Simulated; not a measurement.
WSe2 on WSe2 (WSe2 trigonal-prismatic (1H); facing atoms over hollows or bridges), space group P3m1. The atoms were relaxed in a fixed cell without a dispersion term, so the layers sit too far apart and the splitting of the valence levels at Γ by their coupling is too small.

```yaml
crystal:
  lattice:
    - [3.28548, 0.00000, 0.00000]
    - [-1.64274, 2.84531, 0.00000]
    - [0.00000, 0.00000, 27.82000]
  atoms:
    - { symbol: Se, position: [0.66667, 0.33333, 0.29970] }
    - { symbol: W, position: [0.33333, 0.66667, 0.36049] }
    - { symbol: Se, position: [0.66667, 0.33333, 0.42128] }
    - { symbol: Se, position: [0.00000, 0.00000, 0.57871] }
    - { symbol: W, position: [0.66667, 0.33333, 0.63951] }
    - { symbol: Se, position: [0.00000, 0.00000, 0.70030] }
```

These are PBE (plane waves to 420 eV, PAW) values and carry that method's errors. Scalar-relativistic, without spin–orbit coupling; with elements this heavy it can move edges by tenths of an eV. Its k-point mesh 12×12×1, Fermi–Dirac width 0.01 eV. A dipole correction is on.

### Question
List the levels next to the gap at Γ of this cell's own (folded) zone, from the top of the valence band (the table ends after a fixed count of bands, which can cut a degenerate set).

### Answer
```json
[
 {"band": "v4", "E − E_v (eV)": "-1.145"},
 {"band": "v3", "E − E_v (eV)": "-1.145"},
 {"band": "v2", "E − E_v (eV)": "-0.543"},
 {"band": "v1", "E − E_v (eV)": "-0.326"},
 {"band": "c1", "E − E_v (eV)": "2.980"},
 {"band": "c2", "E − E_v (eV)": "2.980"},
 {"band": "c3", "E − E_v (eV)": "2.985"},
 {"band": "c4", "E − E_v (eV)": "2.985"}
]
```
